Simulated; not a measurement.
```yaml
crystal:
  lattice:
    - [4.67635, 0.00000, 0.00000]
    - [-2.33818, 4.04984, 0.00000]
    - [0.00000, 0.00000, 68.92440]
  atoms:
    - { symbol: Cd, position: [0.00000, 0.00000, 0.00008] }
    - { symbol: Te, position: [0.00000, 0.00000, 0.04174] }
    - { symbol: Cd, position: [0.66667, 0.33333, 0.05563] }
    - { symbol: Te, position: [0.66667, 0.33333, 0.09720] }
    - { symbol: Cd, position: [0.33333, 0.66667, 0.11109] }
    - { symbol: Te, position: [0.33333, 0.66667, 0.15267] }
    - { symbol: Cd, position: [0.00000, 0.00000, 0.16661] }
    - { symbol: Te, position: [0.00000, 0.00000, 0.20827] }
    - { symbol: Cd, position: [0.33333, 0.66667, 0.22222] }
    - { symbol: Te, position: [0.33333, 0.66667, 0.26387] }
    - { symbol: Cd, position: [0.00000, 0.00000, 0.27782] }
    - { symbol: Te, position: [0.00000, 0.00000, 0.31947] }
    - { symbol: Cd, position: [0.33333, 0.66667, 0.33342] }
    - { symbol: Te, position: [0.33333, 0.66667, 0.37507] }
    - { symbol: Cd, position: [0.00000, 0.00000, 0.38896] }
    - { symbol: Te, position: [0.00000, 0.00000, 0.43054] }
    - { symbol: Cd, position: [0.66667, 0.33333, 0.44442] }
    - { symbol: Te, position: [0.66667, 0.33333, 0.48600] }
    - { symbol: Cd, position: [0.33333, 0.66667, 0.49994] }
    - { symbol: Te, position: [0.33333, 0.66667, 0.54160] }
    - { symbol: Cd, position: [0.66667, 0.33333, 0.55555] }
    - { symbol: Te, position: [0.66667, 0.33333, 0.59720] }
    - { symbol: Cd, position: [0.33333, 0.66667, 0.61115] }
    - { symbol: Te, position: [0.33333, 0.66667, 0.65280] }
    - { symbol: Cd, position: [0.66667, 0.33333, 0.66675] }
    - { symbol: Te, position: [0.66667, 0.33333, 0.70841] }
    - { symbol: Cd, position: [0.33333, 0.66667, 0.72230] }
    - { symbol: Te, position: [0.33333, 0.66667, 0.76387] }
    - { symbol: Cd, position: [0.00000, 0.00000, 0.77775] }
    - { symbol: Te, position: [0.00000, 0.00000, 0.81933] }
    - { symbol: Cd, position: [0.66667, 0.33333, 0.83327] }
    - { symbol: Te, position: [0.66667, 0.33333, 0.87494] }
    - { symbol: Cd, position: [0.00000, 0.00000, 0.88888] }
    - { symbol: Te, position: [0.00000, 0.00000, 0.93054] }
    - { symbol: Cd, position: [0.66667, 0.33333, 0.94448] }
    - { symbol: Te, position: [0.66667, 0.33333, 0.98614] }
```

Computed with PBE (plane waves to 420 eV, PAW). No spin–orbit coupling; with elements this heavy it can move edges by tenths of an eV. Its k-point mesh 9×9×1, Fermi–Dirac width 0.01 eV.

**Question.** Which polytype is this, and how does it compare with the cubic form?

**Answer.** CdTe 18R (hcchhh), stacking ACBABABACBCBCBACAC, hexagonality 67 %, space group R3m (a stacking that need not occur in nature); +2.5 meV/atom against 3C, layer spacing over a = 0.8188 (ideal 0.8165).
